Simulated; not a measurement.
Starting geometry of a relaxation of a model of amorphous carbon (C64), as a machine-learned potential (CHGNet) left it. It is a model cell: composition and starting density were chosen by hand, and all elements were melted together.

```xyz
64
Lattice="8.5998 0.0000 0.0000 0.0000 8.5998 0.0000 0.0000 0.0000 8.5998" Properties=species:S:1:pos:R:3 pbc="T T T"
C      5.5415     2.5367     8.0449
C      1.2167     3.0672     7.5505
C      6.0864     5.8890     6.4108
C      1.4645     7.0598     6.1362
C      5.3073     2.1225     6.7307
C      6.8198     6.3471     2.3422
C      7.4090     3.6143     1.7757
C      1.8879     4.6810     5.4073
C      6.9047     0.1885     5.8027
C      2.0583     3.8268     4.3092
C      7.9081     5.8556     3.0978
C      4.7199     0.9799     4.3715
C      4.1224     7.2220     0.7839
C      1.8143     1.8340     3.1651
C      6.1218     3.8354     8.1590
C      1.4568     1.7044     7.0825
C      2.6004     2.4369     4.2155
C      5.6423     0.0507     5.0129
C      2.0498     7.6172     8.5909
C      0.0330     3.0864     1.4016
C      5.0631     1.3844     0.1996
C      3.7355     0.9057     8.4464
C      6.8046     3.3364     3.2005
C      6.9727     4.1593     4.4461
C      3.6552     6.5922     6.9378
C      4.8174     6.3726     6.6643
C      6.8349     6.5251     5.2154
C      6.6867     3.6818     5.7539
C      3.9588     1.9138     6.3319
C      0.7563     3.5327     0.2072
C      6.1082     5.6426     1.3247
C      6.5742     2.3237     6.0647
C      7.7252     7.6786     5.7315
C      5.2334     1.1857     3.0347
C      7.3765     5.4595     4.3268
C      1.2938     4.1050     3.1346
C      5.9940     0.4706     0.9076
C      0.7698     5.5149     2.7458
C      3.7077     1.8015     4.9163
C      1.6140     0.4569     3.1486
C      4.9424     6.3317     0.9276
C      1.0118     2.9043     2.5090
C      6.5207     4.3644     0.8458
C      8.3731     8.0787     0.7197
C      0.4232     8.0181     6.1375
C      2.9959     1.5034     7.2959
C      1.7328     5.3482     7.6884
C      5.6657     0.0694     2.2426
C      1.3652     6.5139     3.7377
C      3.2550     8.2602     0.3835
C      1.4887     7.8564     3.4210
C      1.5687     6.0864     5.0998
C      1.7373     4.3040     6.8012
C      5.9753     7.4693     4.3281
C      1.1735     4.9619     0.3191
C      0.9822     5.8854     1.3146
C      7.5748     1.3314     6.2177
C      5.9651     2.3205     3.0851
C      6.3352     4.5470     6.8110
C      6.1418     7.5057     2.9497
C      0.9428     7.3109     0.7751
C      0.4270     0.9188     6.5486
C      7.3035     0.0927     0.6476
C      2.2669     6.7207     7.3735
```

All values below come from PBE, scalar-relativistic without spin-orbit coupling (plane waves to 420 eV, PAW). Sampling: one k-point at (1/4, 1/4, 1/4); Fermi-Dirac width 0.05 eV; no spin polarisation. The cell may change its shape at fixed volume.

Neighbours within C-C 1.74 Å count as bonded.

### Question
What does the relaxation do?

### Answer
The energy falls by 46 meV/atom in 15 steps, and the largest force component goes from 2.92 to 0.016 eV/Å. The calculation finished and met its thresholds. Stress components of up to 2.6 GPa stay. Mean coordination at one set of cut-offs (metal atoms count anions alone where O, N, F or Cl are present): C 2.91 to 2.91. A later run seeded with moments kept them and lay lower, so this end isn't the lowest state found.

### Question
Which 6 atoms move most, and how (Å, apart from the cell's own change and a common shift)?

### Answer

| atom | dx | dy | dz |
|---|---|---|---|
| C24 | 0.23 | -0.07 | 0.05 |
| C37 | 0.03 | 0.19 | 0.15 |
| C28 | 0.22 | -0.01 | 0.05 |
| C63 | 0.05 | 0.16 | 0.15 |
| C58 | -0.01 | 0.01 | 0.21 |
| C22 | -0.11 | 0.16 | 0.08 |
